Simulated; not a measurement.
A periodic model of molten Al28O42: The frame is taken from the liquid, at a set temperature of 3000 K (mean kinetic temperature of the stretch 2789 K), run with the CHGNet potential and a short-range wall. O atoms were pushed apart under 1.9 Å during the dynamics, to hinder bonds among them. The volume is set by the preparation, not predicted. It is a model cell: composition and starting density were chosen by hand, and all elements were melted together. The stretch lasted under a few ps.

```yaml
crystal:
  lattice:
    - [9.08889, 0.00000, 0.00000]
    - [0.00000, 9.08889, 0.00000]
    - [0.00000, 0.00000, 9.08889]
  atoms:
    - { symbol: Al, position: [0.31131, 0.24387, 0.41001] }
    - { symbol: Al, position: [0.84210, 0.43810, 0.07876] }
    - { symbol: Al, position: [0.23834, 0.91139, 0.27831] }
    - { symbol: Al, position: [0.37566, 0.66800, 0.19269] }
    - { symbol: Al, position: [0.59808, 0.48857, 0.38026] }
    - { symbol: Al, position: [0.83125, 0.70990, 0.26584] }
    - { symbol: Al, position: [0.19179, 0.03346, 0.55327] }
    - { symbol: Al, position: [0.47436, 0.19119, 0.75938] }
    - { symbol: Al, position: [0.41794, 0.76617, 0.53094] }
    - { symbol: Al, position: [0.17883, 0.89982, 0.80376] }
    - { symbol: Al, position: [0.93593, 0.59515, 0.67065] }
    - { symbol: Al, position: [0.27565, 0.56456, 0.86232] }
    - { symbol: Al, position: [0.97792, 0.73797, 0.97193] }
    - { symbol: Al, position: [0.88781, 0.94106, 0.41198] }
    - { symbol: Al, position: [0.16569, 0.51467, 0.15584] }
    - { symbol: Al, position: [0.72622, 0.07370, 0.95963] }
    - { symbol: Al, position: [0.50974, 0.43861, 0.01325] }
    - { symbol: Al, position: [0.25105, 0.53192, 0.55162] }
    - { symbol: Al, position: [0.58851, 0.05897, 0.54984] }
    - { symbol: Al, position: [0.58758, 0.90862, 0.23444] }
    - { symbol: Al, position: [0.08265, 0.10984, 0.01948] }
    - { symbol: Al, position: [0.71008, 0.80226, 0.61425] }
    - { symbol: Al, position: [0.44436, 0.21226, 0.13560] }
    - { symbol: Al, position: [0.71533, 0.25429, 0.29487] }
    - { symbol: Al, position: [0.67707, 0.37276, 0.70833] }
    - { symbol: Al, position: [0.50082, 0.81358, 0.91977] }
    - { symbol: Al, position: [0.96457, 0.34821, 0.42768] }
    - { symbol: Al, position: [0.06023, 0.26894, 0.73107] }
    - { symbol: O, position: [0.46076, 0.54722, 0.48754] }
    - { symbol: O, position: [0.69771, 0.26761, 0.08889] }
    - { symbol: O, position: [0.42677, 0.84449, 0.12547] }
    - { symbol: O, position: [0.12024, 0.57687, 0.98083] }
    - { symbol: O, position: [0.79470, 0.90714, 0.22041] }
    - { symbol: O, position: [0.07825, 0.93571, 0.39402] }
    - { symbol: O, position: [0.21358, 0.44684, 0.71642] }
    - { symbol: O, position: [0.69172, 0.46015, 0.90543] }
    - { symbol: O, position: [0.65999, 0.18142, 0.80554] }
    - { symbol: O, position: [0.18893, 0.69540, 0.25237] }
    - { symbol: O, position: [0.23196, 0.83855, 0.57833] }
    - { symbol: O, position: [0.61962, 0.06915, 0.37737] }
    - { symbol: O, position: [0.77973, 0.41522, 0.40560] }
    - { symbol: O, position: [0.72697, 0.59404, 0.66704] }
    - { symbol: O, position: [0.05238, 0.55555, 0.52444] }
    - { symbol: O, position: [0.09325, 0.88125, 0.98657] }
    - { symbol: O, position: [0.06135, 0.28340, 0.93845] }
    - { symbol: O, position: [0.91529, 0.02467, 0.96030] }
    - { symbol: O, position: [0.76493, 0.98042, 0.62249] }
    - { symbol: O, position: [0.67731, 0.85761, 0.92671] }
    - { symbol: O, position: [0.08368, 0.06206, 0.74359] }
    - { symbol: O, position: [0.57284, 0.06168, 0.09561] }
    - { symbol: O, position: [0.63523, 0.62231, 0.25457] }
    - { symbol: O, position: [0.43458, 0.60344, 0.92537] }
    - { symbol: O, position: [0.87991, 0.37459, 0.69408] }
    - { symbol: O, position: [0.85556, 0.61797, 0.10862] }
    - { symbol: O, position: [0.88254, 0.16631, 0.32516] }
    - { symbol: O, position: [0.52172, 0.31854, 0.26655] }
    - { symbol: O, position: [0.39776, 0.27953, 0.94399] }
    - { symbol: O, position: [0.10345, 0.23485, 0.50366] }
    - { symbol: O, position: [0.25046, 0.42927, 0.35356] }
    - { symbol: O, position: [0.43001, 0.81793, 0.35706] }
    - { symbol: O, position: [0.99066, 0.42042, 0.21882] }
    - { symbol: O, position: [0.24254, 0.11359, 0.10421] }
    - { symbol: O, position: [0.40056, 0.08222, 0.67531] }
    - { symbol: O, position: [0.33800, 0.80591, 0.81940] }
    - { symbol: O, position: [0.52331, 0.86021, 0.63367] }
    - { symbol: O, position: [0.33666, 0.06820, 0.37042] }
    - { symbol: O, position: [0.03332, 0.73433, 0.78320] }
    - { symbol: O, position: [0.85552, 0.75018, 0.47362] }
    - { symbol: O, position: [0.36928, 0.46771, 0.13317] }
    - { symbol: O, position: [0.51094, 0.31642, 0.61218] }
```

The numbers are results of PBE, scalar-relativistic without spin-orbit coupling (plane waves to 420 eV, PAW), not measurements. Sampling: the zone centre alone; Fermi-Dirac width 0.1 eV; no spin polarisation.

Question: What static pressure (without the ions' kinetic part) does the frame have on this sampling and cutoff?

Answer: 4.39 GPa

Question: Give the DFT forces beside those of the CHGNet potential, and the mean absolute difference of the components.

Answer: 
| atom | Fx | Fy | Fz | Fx CHGNet | Fy CHGNet | Fz CHGNet |
|---|---|---|---|---|---|---|
| Al1 | -1.35 | 5.50 | -0.60 | -0.78 | 5.45 | 0.01 |
| Al2 | -0.72 | -4.55 | -2.42 | -0.11 | -4.20 | -2.20 |
| Al3 | 0.24 | -0.22 | -0.96 | 0.30 | -0.19 | -0.73 |
| Al4 | 2.42 | 0.72 | 1.40 | 2.14 | 0.31 | 1.40 |
| Al5 | 0.28 | -0.40 | 0.03 | 0.06 | -0.77 | -0.27 |
| Al6 | -2.73 | 0.19 | 2.05 | -2.40 | 0.72 | 1.91 |
| Al7 | -1.08 | -1.27 | -0.49 | -0.91 | -1.30 | -0.38 |
| Al8 | 5.05 | 12.35 | 11.85 | 5.56 | 12.72 | 11.79 |
| Al9 | -3.83 | -2.14 | -0.10 | -4.16 | -2.90 | -0.28 |
| Al10 | -2.45 | -2.22 | -0.09 | -2.41 | -2.05 | -0.34 |
| Al11 | -1.25 | -0.59 | -0.68 | -1.17 | -0.55 | -0.53 |
| Al12 | -5.11 | 0.17 | -1.35 | -5.29 | -0.01 | -2.03 |
| Al13 | -0.27 | -1.19 | -0.14 | -0.46 | -1.47 | -0.17 |
| Al14 | -0.71 | 3.73 | -0.56 | -0.31 | 3.13 | -0.70 |
| Al15 | -2.25 | -2.84 | 3.16 | -1.75 | -2.46 | 2.95 |
| Al16 | 0.41 | -1.18 | 0.80 | 0.21 | -0.80 | 0.59 |
| Al17 | 3.83 | 0.62 | -4.28 | 2.64 | -0.05 | -3.41 |
| Al18 | -1.80 | -1.58 | -4.54 | -1.04 | -0.89 | -4.00 |
| Al19 | -0.60 | -1.78 | 5.43 | -1.06 | -1.50 | 5.14 |
| Al20 | -0.46 | 2.16 | -0.82 | -0.27 | 2.06 | -0.67 |
| Al21 | -3.48 | -0.68 | -1.63 | -2.48 | -0.09 | -1.60 |
| Al22 | 0.65 | -3.69 | 1.99 | 0.21 | -3.78 | 1.79 |
| Al23 | -2.39 | -4.90 | -3.97 | -2.43 | -4.04 | -4.00 |
| Al24 | 0.35 | -3.92 | -1.64 | 0.21 | -3.14 | -0.98 |
| Al25 | 3.06 | 2.52 | 2.86 | 2.46 | 2.03 | 2.27 |
| Al26 | -2.24 | -1.45 | 1.09 | -2.12 | -1.02 | 0.82 |
| Al27 | 0.38 | 0.79 | -2.62 | 0.37 | 0.90 | -2.35 |
| Al28 | -1.24 | 0.65 | 2.25 | -0.95 | 0.79 | 2.16 |
| O29 | -3.67 | 4.05 | 2.94 | -3.22 | 3.74 | 2.74 |
| O30 | 3.32 | 2.90 | 1.54 | 3.12 | 2.54 | 0.74 |
| O31 | -0.01 | -1.47 | -3.94 | -0.01 | -1.62 | -2.85 |
| O32 | 0.26 | 0.30 | 0.20 | 0.34 | 0.27 | 0.38 |
| O33 | 0.08 | -3.19 | 2.29 | -0.12 | -3.43 | 2.38 |
| O34 | 0.42 | 1.48 | -0.55 | 0.32 | 1.65 | -0.41 |
| O35 | 1.23 | -0.55 | 1.51 | 1.14 | -0.84 | 1.84 |
| O36 | -0.81 | -0.09 | 1.25 | -0.86 | -0.17 | 1.51 |
| O37 | -0.21 | -0.20 | -0.98 | -0.08 | -0.32 | -0.68 |
| O38 | 0.97 | 0.39 | -1.14 | 0.97 | 0.52 | -1.46 |
| O39 | 1.18 | -0.59 | 0.39 | 1.16 | 0.11 | 0.55 |
| O40 | 0.42 | 0.29 | -3.33 | 0.35 | 0.10 | -3.32 |
| O41 | -2.90 | -0.38 | -0.07 | -2.59 | -0.40 | -0.09 |
| O42 | 0.58 | 2.37 | -0.84 | 0.49 | 2.52 | -0.56 |
| O43 | 0.30 | -1.38 | -0.91 | 0.14 | -1.52 | -0.75 |
| O44 | 4.00 | 1.19 | 2.03 | 2.94 | 2.00 | 1.84 |
| O45 | -0.47 | 0.68 | -1.66 | -1.00 | 0.76 | -1.55 |
| O46 | -2.89 | 2.69 | 0.90 | -2.49 | 1.30 | 1.06 |
| O47 | 1.24 | 1.63 | -2.53 | 1.20 | 1.40 | -2.30 |
| O48 | 1.31 | 0.95 | -0.81 | 1.11 | 0.64 | -1.15 |
| O49 | 2.54 | 0.54 | -2.59 | 2.41 | 0.83 | -2.95 |
| O50 | -1.39 | -0.80 | 0.37 | -0.99 | -0.38 | 0.32 |
| O51 | -0.37 | 1.45 | -0.50 | -0.10 | 1.46 | -0.52 |
| O52 | 5.46 | 0.54 | 1.50 | 5.27 | 0.67 | 1.51 |
| O53 | 2.57 | -0.91 | -1.07 | 2.54 | -1.11 | -1.25 |
| O54 | 2.41 | 4.43 | -3.36 | 2.10 | 3.84 | -3.20 |
| O55 | 1.01 | -0.20 | 2.20 | 0.65 | 0.17 | 1.98 |
| O56 | 0.76 | 1.29 | 4.83 | 1.08 | 1.13 | 4.62 |
| O57 | 2.41 | 0.42 | -1.04 | 2.69 | 0.69 | -1.01 |
| O58 | 2.80 | -1.65 | 2.62 | 2.42 | -1.54 | 2.44 |
| O59 | -0.09 | -1.81 | 2.57 | -0.22 | -1.97 | 2.01 |
| O60 | 0.49 | -0.24 | -0.96 | 0.32 | 0.17 | -1.70 |
| O61 | 0.92 | -0.20 | 0.12 | 0.62 | -0.31 | -0.16 |
| O62 | 3.14 | -0.66 | 3.38 | 2.82 | -1.23 | 3.76 |
| O63 | -8.79 | -10.72 | -9.67 | -8.83 | -11.09 | -9.93 |
| O64 | -0.03 | -0.14 | 0.88 | 0.23 | -0.52 | 1.35 |
| O65 | 4.84 | 1.13 | 0.71 | 5.25 | 1.28 | 0.83 |
| O66 | -1.18 | -0.53 | 1.26 | -1.30 | -0.76 | 1.04 |
| O67 | -2.43 | -1.40 | -1.98 | -2.02 | -1.22 | -1.83 |
| O68 | -1.10 | 0.88 | -2.12 | -1.24 | 1.06 | -2.05 |
| O69 | -2.48 | 2.92 | 1.25 | -2.12 | 2.96 | 0.97 |
| O70 | 1.45 | -0.24 | -0.67 | 1.47 | -0.28 | -0.35 |
(forces in eV/Å)
Mean absolute difference 0.281 eV/Å against an r.m.s. DFT component of 2.65 eV/Å.
